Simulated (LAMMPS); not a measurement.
MD of Al (fcc) at zero pressure, 864 atoms, as a liquid; each row is its own run.

Model: classical MD, pair style meam, file AlSiMgCuFe.meam, run in LAMMPS.

```
T (K)  D(Al) (cm²/s)
-----  -------------
1030         2.32e-5
1210         5.69e-5
1310         7.35e-5
1490        0.000107
```

### Question
Fit an Arrhenius law, ln y = a + b / x, to these rows (x is the first column, y the second) and predict the run at x = 1170.

### Answer
Least squares gives a = -5.6346 and b = -5127. The slope times kB gives an activation energy of 0.44 eV. At x = 1170 the fit predicts 4.47e-5 cm²/s. The run itself gave (4.8 ± 0.2) × 10^-5 cm²/s, so the fit is 7.6 % low.

Caution: a run this short can hold a crystal over, or a liquid under, the potential's own melting point, which these runs don't give.

Errors of D are the spread over four groups of atoms in one short run; a floor of about 5 %, a picked value, is safer.
